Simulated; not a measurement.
Refining one setting for ZrSiO₄ (I4_1/amd, 12 atoms in the cell)

```yaml
crystal:
  lattice:
    - [-3.29734, 3.29734, 2.98627]
    - [3.29734, -3.29734, 2.98627]
    - [3.29734, 3.29734, -2.98627]
  atoms:
    - { symbol: Zr, position: [0.00000, 0.00000, 0.00000] }
    - { symbol: Zr, position: [0.75000, 0.25000, 0.50000] }
    - { symbol: Si, position: [0.50000, 0.50000, 0.00000] }
    - { symbol: Si, position: [0.25000, 0.75000, 0.50000] }
    - { symbol: O, position: [0.13668, 0.32070, 0.81598] }
    - { symbol: O, position: [0.07070, 0.75472, 0.68402] }
    - { symbol: O, position: [0.50472, 0.32070, 0.18402] }
    - { symbol: O, position: [0.07070, 0.38668, 0.31598] }
    - { symbol: O, position: [0.61332, 0.92930, 0.68402] }
    - { symbol: O, position: [0.67930, 0.86332, 0.18402] }
    - { symbol: O, position: [0.24528, 0.92930, 0.31598] }
    - { symbol: O, position: [0.67930, 0.49528, 0.81598] }
```

Level of theory: HSE06, PAW files made with PBE (plane waves).

The starting cell comes from a database of computed structures (which also holds hypothetical and non-ambient phases and stackings), without a prior relaxation at this level. Its lattice was rescaled by a random factor within 2.5 % of one. The program's pressure includes its estimate of the finite-basis (Pulay) stress. Another mesh or the band path of this cell gives a smaller gap, so this value is not converged in the mesh.

Held fixed: basis.ecutwfc = 420 eV; kpoints.mp_grid.shift = 0.5 0.5 0.5; hamiltonian.xc = hse06; hamiltonian.pseudopotentials = {kind: paw} (the program's default PAW files); scf.occupations.method = gaussian; scf.occupations.width = 0.05 eV.

ΔF is the free energy per atom less that of the last row (5 5 5).

The series runs over kpoints.mp_grid.grid = 1 1 1; 2 2 2; 3 3 3; 5 5 5.

From which setting on does the largest force stay within 0.02 eV/Å of the last one?

From kpoints.mp_grid.grid = 2 2 2 on; the one before it is off by 1.1 eV/Å. The value it settles on is 0.107 eV/Å at this level of theory and with the other settings as held.

From which setting on does the energy stay within 2 meV/atom of the last one?

From kpoints.mp_grid.grid = 2 2 2 on; the one before it is off by 61 meV/atom.

```csv
kpoints.mp_grid.grid,ΔF (meV/atom),pressure (GPa),largest force (eV/Å),gap on the mesh (eV),k-points,iterations
1 1 1,-61.0,-1.22,1.240,8.178,1,15
2 2 2,0.55,1.31,0.100,6.792,3,16
3 3 3,0.02,1.34,0.107,6.625,6,16
5 5 5,0.00,1.34,0.107,6.542,18,16
```

Gaps are taken between levels on the mesh.

Keys are those of the program.
